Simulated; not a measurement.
Start of a relaxation of BN 2H (hh) (a stacking that need not occur in nature):

```
CELL_PARAMETERS angstrom
      2.56305     0.00000     0.00000
     -1.28153     2.21967     0.00000
      0.00000     0.00000     4.18544
ATOMIC_POSITIONS crystal
  B  0.00000 0.00000 0.00000
  N  0.00000 0.00000 0.37500
  B  0.66667 0.33334 0.50000
  N  0.66667 0.33334 0.87500
```

The numbers are results of PBE (plane waves to 420 eV, PAW), not measurements. Scalar-relativistic, without spin–orbit coupling. Its k-point mesh 9×9×5, Fermi–Dirac width 0.01 eV.

Held fixed: nothing of the cell; free forces relaxed under 0.01 eV/Å.

Question: What does it relax into, and how much energy is released?

Answer: The energy falls by 0.008 eV, and the end has space group P6_3mc, which the start had and the run cannot lower.

```
CELL_PARAMETERS angstrom
      2.55452     0.00000     0.00000
     -1.27726     2.21228     0.00000
      0.00000     0.00000     4.22456
ATOMIC_POSITIONS crystal
  B  0.00000 0.00000 0.00019
  N  0.00000 0.00000 0.37481
  B  0.66667 0.33333 0.50019
  N  0.66667 0.33333 0.87481
```
